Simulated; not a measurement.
Subject: the surface energy of the Ir(111) slab, the mean of its two faces. Reaction: 9 Ir (fcc) → cell A.

A: a slab of Ir (fcc, Fm-3m) cut along (111), 9 atoms, hexagonal cell of 2.74 Å (6.5 Å²), symmetry P-3m1, 17.8 Å thick under 16 Å of vacuum, in-plane vectors held at the crystal's; planes from bottom to top: Ir × 9; all atoms within 0.5 Å of the crystal's sites, so no reconstruction; spin state with PBE: run without spin.

The program with PAW potentials; structures come from PBE relaxations, nuclei static, no net charge. The program runs with its default PAW set. Other levels take these structures. The lattices are those relaxed with PBE, so at other levels the solids can be strained, which adds to the spread. A dispersion term (D3(BJ), or D4 for r2SCAN) was computed beside these levels and is taken off wherever the name lacks it. Spin-orbit coupling is left out.

Measured surface energy, not of this face alone: 3.00 J/m² (average face, approximate extrapolation to 0 K; as tabulated in arXiv:mtrl-th/9602003). It is no value for one ideal face, so it sets the scale and ranks no level.

Problem. What do the levels (PBE, LDA, PBEsol, RPBE, r2SCAN) give beside the measured value?

Solution. 
| Functional | computed (J/m²) | computed less measured |
|---|---|---|
| PBE | 2.30 | -0.70 |
| LDA | 2.88 | -0.12 |
| PBEsol | 2.72 | -0.28 |
| RPBE | 2.07 | -0.93 |
| r2SCAN | 2.56 | -0.44 |

The levels span 0.81 J/m², from RPBE (2.07) to LDA (2.88).
